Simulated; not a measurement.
```yaml
crystal:
  lattice:
    - [3.99895, 0.00000, 0.00000]
    - [-1.99948, 3.46319, 0.00000]
    - [0.00000, 0.00000, 32.78920]
  atoms:
    - { symbol: Be, position: [0.00000, 0.00000, 0.00028] }
    - { symbol: Te, position: [0.00000, 0.00000, 0.07538] }
    - { symbol: Be, position: [0.66667, 0.33333, 0.10052] }
    - { symbol: Te, position: [0.66667, 0.33333, 0.17521] }
    - { symbol: Be, position: [0.33333, 0.66667, 0.20021] }
    - { symbol: Te, position: [0.33333, 0.66667, 0.27497] }
    - { symbol: Be, position: [0.00000, 0.00000, 0.29998] }
    - { symbol: Te, position: [0.00000, 0.00000, 0.37475] }
    - { symbol: Be, position: [0.66667, 0.33333, 0.39975] }
    - { symbol: Te, position: [0.66667, 0.33333, 0.47449] }
    - { symbol: Be, position: [0.33333, 0.66667, 0.49962] }
    - { symbol: Te, position: [0.33333, 0.66667, 0.57479] }
    - { symbol: Be, position: [0.66667, 0.33333, 0.60005] }
    - { symbol: Te, position: [0.66667, 0.33333, 0.67515] }
    - { symbol: Be, position: [0.33333, 0.66667, 0.70030] }
    - { symbol: Te, position: [0.33333, 0.66667, 0.77499] }
    - { symbol: Be, position: [0.00000, 0.00000, 0.79998] }
    - { symbol: Te, position: [0.00000, 0.00000, 0.87472] }
    - { symbol: Be, position: [0.66667, 0.33333, 0.89984] }
    - { symbol: Te, position: [0.66667, 0.33333, 0.97501] }
```

Level of theory: PBE (plane waves to 420 eV, PAW). Scalar-relativistic, without spin–orbit coupling; with elements this heavy it can move edges by tenths of an eV. Its k-point mesh 9×9×2, Fermi–Dirac width 0.01 eV.

Task: Which polytype is this, and how does it compare with the cubic form?

Result: BeTe 10H (hcccchhcch), stacking ACBACBCBAC, hexagonality 40 %, space group P3m1 (a stacking that need not occur in nature); +1.8 meV/atom against 3C, layer spacing over a = 0.8199 (ideal 0.8165).
